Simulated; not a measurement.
Defect migration in theta Al2O3: O vacancy, charge state +2. These are PBE, PAW (plane waves to 420 eV) values and carry that method's errors.

120-site cell at the relaxed PBE lattice, the Γ point alone, smearing 0.01 eV, spin-restricted, no finite-size correction. No zero-point or tunnelling terms. The host's phase is taken as given; its stability against other phases was not computed. The charge state is imposed; whether it is stable for some Fermi level was not computed. Forms of the defect that were not tried may lie lower.

Barriers: single points on a 2×2×2 k-point mesh shifted by half a step at the bands' geometries (they differ from the bands' own by up to 0.05 eV, and are uncertain by about as much).

The step: a nearby O atom hops onto the vacant site (strongly reconstructed ends). Atoms about the jump, Cartesian Å from the middle of the jump, before and after:

| atom | x0 | y0 | z0 | x1 | y1 | z1 |
|---|---|---|---|---|---|---|
| O1 | 0.00 | 1.45 | 0.00 | 0.00 | -1.45 | 0.00 |
| Al2 | -0.37 | 0.18 | 1.30 | -0.37 | -0.18 | 1.30 |
| Al3 | -0.39 | 1.43 | -1.74 | -0.85 | 1.47 | -2.87 |
| Al4 | -0.85 | -1.47 | -2.87 | -0.39 | -1.43 | -1.74 |
| O5 | -1.37 | -0.02 | -2.03 | -1.37 | 0.02 | -2.03 |
| O6 | -2.11 | -0.01 | 0.74 | -2.11 | 0.01 | 0.74 |
| O7 | 1.49 | -0.04 | 1.67 | 1.49 | 0.04 | 1.67 |
| O8 | 2.41 | -0.01 | -1.26 | 2.41 | 0.01 | -1.26 |
| Al9 | 2.86 | 0.00 | 0.46 | 2.86 | 0.00 | 0.46 |
| O10 | 0.89 | 1.45 | -3.03 | 0.90 | 1.47 | -3.16 |
| O11 | -0.47 | 1.51 | 2.55 | -0.49 | 1.47 | 2.33 |
| Al12 | -0.30 | 2.94 | 1.10 | -0.37 | 3.12 | 1.30 |
| O13 | -1.31 | 2.94 | -2.01 | -1.37 | 2.93 | -2.03 |
| O14 | 0.90 | -1.47 | -3.16 | 0.89 | -1.45 | -3.03 |
| O15 | -0.49 | -1.47 | 2.33 | -0.47 | -1.51 | 2.55 |
| O16 | 2.41 | 2.94 | -1.24 | 2.41 | 2.93 | -1.26 |
| Al17 | 2.74 | 1.47 | -2.39 | 2.74 | 1.47 | -2.40 |
| Al18 | -3.10 | 1.48 | 0.48 | -3.09 | 1.47 | 0.45 |
| O19 | 1.53 | 2.94 | 1.77 | 1.49 | 2.90 | 1.67 |
| O20 | -2.15 | 2.94 | 0.80 | -2.11 | 2.93 | 0.74 |

**Question.** Predict the transition state.

**Answer.** 
```json
[
 {"atom": "O1", "x": "0.11", "y": "0.42", "z": "-0.42"},
 {"atom": "Al2", "x": "-0.39", "y": "0.06", "z": "1.25"},
 {"atom": "Al3", "x": "-0.41", "y": "1.37", "z": "-1.86"},
 {"atom": "Al4", "x": "-0.46", "y": "-1.32", "z": "-2.02"},
 {"atom": "O5", "x": "-1.49", "y": "0.03", "z": "-2.30"},
 {"atom": "O6", "x": "-2.18", "y": "-0.03", "z": "0.74"},
 {"atom": "O7", "x": "1.52", "y": "-0.02", "z": "1.74"},
 {"atom": "O8", "x": "2.56", "y": "-0.02", "z": "-1.29"},
 {"atom": "Al9", "x": "2.85", "y": "0.00", "z": "0.45"},
 {"atom": "O10", "x": "0.91", "y": "1.44", "z": "-3.07"},
 {"atom": "O11", "x": "-0.50", "y": "1.50", "z": "2.41"},
 {"atom": "Al12", "x": "-0.37", "y": "3.07", "z": "1.32"},
 {"atom": "O13", "x": "-1.27", "y": "2.90", "z": "-1.94"},
 {"atom": "O14", "x": "0.93", "y": "-1.43", "z": "-3.07"},
 {"atom": "O15", "x": "-0.50", "y": "-1.48", "z": "2.35"},
 {"atom": "O16", "x": "2.37", "y": "2.92", "z": "-1.24"},
 {"atom": "Al17", "x": "2.77", "y": "1.46", "z": "-2.41"},
 {"atom": "Al18", "x": "-3.14", "y": "1.45", "z": "0.45"},
 {"atom": "O19", "x": "1.48", "y": "2.89", "z": "1.70"},
 {"atom": "O20", "x": "-2.12", "y": "2.90", "z": "0.76"}
]
```
It lies 1.93 eV above the start and 1.93 eV above the end. The saddle point's order was not checked.
